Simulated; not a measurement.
SnSe2 under a change: strain tensor (xx, yy, zz, yz, xz, xy) = (+1.19, −3.26, +1.88, +1.53, +1.78, −0.39) %

Take SnSe$_{2}$ in the CdI2 type structure (space group P-3m1, No. 164; a = 3.840 Å, c = 6.006 Å; layered, stacked along the Cartesian z axis) as the base. Axes: x lies along a and z along c of the hexagonal cell.

It is then changed as follows: the symmetric strain tensor [0.0119 -0.0039 0.0178; -0.0039 -0.0326 0.0152; 0.0178 0.0152 0.0188]; the atoms relax in the strained cell.

Calculations: PBE-D3(BJ), scalar-relativistic without spin-orbit coupling. Settings: 10×10×6 k-points, 0.05 eV Fermi–Dirac smearing.

- Volume per atom: 25.49 Å³ (base 25.57 Å³)
- Space group: P-1 (No. 2) (base P-3m1 (No. 164))
- Shortest interatomic distance: 2.700 Å (base 2.730 Å)
- Energy relative to the base (free energy F): +9.9 meV/atom
- Pressure (mean of the normal stresses, compression positive): 0.74 GPa (base 0.00 GPa)
- Band gap: 0.26 eV (base 0.36 eV)
- Gap character: indirect, k = (0.200, -0.100, 0) in the run's primitive reciprocal basis → k = (0, -1/2, 1/3) in the run's primitive reciprocal basis
- Smallest direct gap: 1.07 eV (base 0.82 eV)
- Electron mass: 0.18 mₑ along x, 0.66 mₑ along y, 0.30 mₑ along z (off the special points)
- Largest internal atomic displacement: 0.052 Å
- Stress (xx, yy, zz, yz, xz, xy; compression positive): (-0.40, 2.78, -0.16, -0.16, -0.45, 0.41) GPa

Final structure:

```
SnSe2
1.0
    3.88598    -0.01498     0.06817
   -1.95596     3.22485     0.01664
    0.10660     0.09159     6.11860
Sn Se
1 2
Cartesian
  0.00000   0.00000   0.00000
 -0.02277   2.14360   1.64178
  2.05939   1.15786   4.56162
```

Masses are band curvatures over ±0.01 Å⁻¹ around the edge. Stability against distortions was not tested. A zero or small gap of SnSe2 under strain tensor (xx, yy, zz, yz, xz, xy) = (+1.19, −3.26, +1.88, +1.53, +1.78, −0.39) % can be the functional's error rather than a property of the material. k-point labels follow each cell's own Brillouin zone.
